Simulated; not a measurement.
```
CELL_PARAMETERS angstrom
      1.57872     0.91147     6.04115
     -1.57872     0.91147     6.04115
      0.00000    -1.82295     6.04115
ATOMIC_POSITIONS crystal
  S  0.33304 0.33304 0.33304
  W  0.75319 0.75319 0.75319
  S  0.50659 0.50659 0.50659
```

No spin polarisation.

Method: DFT with PBE-D3(BJ), PAW potentials and a 420 eV plane-wave cutoff, spin-orbit coupling left out. k-mesh 12×12×12 (Γ-centred); smearing 0.05 eV (Fermi–Dirac).

Problem. Predict the gap character and band gap.

Solution. 
- Gap character (in this cell's own zone, which can be folded) = indirect, T → Γ–S₀ (50 % along)
- Band gap = 0.91 eV

With W present, leaving out spin-orbit coupling can shift gaps and masses markedly. Relaxations keep the symmetry of their start, so a distortion to a lower symmetry or another phase is not found.
